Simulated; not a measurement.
**Energy from pressure between two volumes: Sn (Imma, 2 atoms in the cell)**

```
Sn
1.0
   -2.92374     2.92374     1.59477
    2.92374    -2.92374     1.59477
    2.92374     2.92374    -1.59477
Sn
2
Cartesian
  2.92374   0.00000   0.84738
  0.00000   0.00000   0.00000
```

Computed with PBE (plane waves, PAW).

Settings: basis.ecutwfc = 1010 eV; kpoints.mp_grid.grid = 8 8 8; hamiltonian.xc = pbe; hamiltonian.pseudopotentials = {kind: paw} (the program's default PAW files); scf.occupations.method = gaussian; scf.occupations.width = 0.1 eV. This cutoff ends a ladder whose last two steps agree within 1 meV/atom.

The second cell is the first with its lattice scaled by 0.98, at the same fractional positions.

The starting cell has typed, rounded lattice constants, without a prior relaxation at this level. Its lattice was rescaled by up to half a per cent. One atom was moved a little off its site on purpose. The program's pressure includes its estimate of the finite-basis (Pulay) stress.

| cell | volume (Å³/atom) | pressure (GPa) | F less the first cell's (meV/atom) |
|---|---|---|---|
| first | 27.2651 | 2.18 | 0.00 |
| second | 25.6617 | 6.18 | ? |

Problem. Estimate the energy of the second cell from the pressures, and the bulk modulus between the two volumes.

Solution. With P = −dF/dV, the trapezoid gives ΔF ≈ −(P₁ + P₂)/2 · ΔV = −(4.180 GPa) · (-1.6034 Å³) = 41.83 meV/atom (1 eV/Å³ = 160.22 GPa). The modulus at fixed fractional positions is B = −ΔP/Δln V = 66 GPa, a mean over the interval; zero pressure lies outside it, so this is not the modulus at equilibrium. P(V) is curved, so the trapezoid lies high by about |ΔV|³·B·(1 + B′)/(12·V̄²) = 1.01 meV/atom for an assumed B′ = 4, which leaves 40.82 meV/atom. The runs gave 40.66 meV/atom, a miss of 0.16 meV/atom. Cases were kept where this miss is small, so the page shows the method and is no test of it.

Left out of this page: 15 runs of the series outside the window shown, repeating another row's setting, or not comparable.

Keys are those of the program.
